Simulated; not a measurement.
The reference is CsBr in the CsCl type structure (space group Pm-3m, No. 221; a = 4.389 Å). Axes: x, y, z lie along the cube axes.

All numbers come from PBE, without spin-orbit coupling.

For the base:

Smallest direct gap: 4.28 eV
Valley order: Γ 4.26 eV; M along ⟨110⟩ 5.22 eV

Modification: biaxial strain −1.75 %, plane normal [110], relaxed out of plane (Cartesian); in-plane vectors clamped, the third vector and the atoms free.

Question: What happens to the in-plane stress?

Answer: The mean in-plane stress (compression positive) is +0.5 GPa.

Question: Estimate the effect on the smallest direct gap.

Answer: The smallest direct gap goes up by 0.03 eV (4.28 eV → 4.31 eV).

Question: How does this affect the valley order?

Answer: The valley order (the lowest conduction-band minima on the path, energy above the VBM, named in the base's zone) becomes Γ 4.29 eV; M along [110] 5.16 eV; M along [101] 5.21 eV (base: Γ 4.26 eV; M along ⟨110⟩ 5.22 eV).

Whether these cells are dynamically stable was not tested.
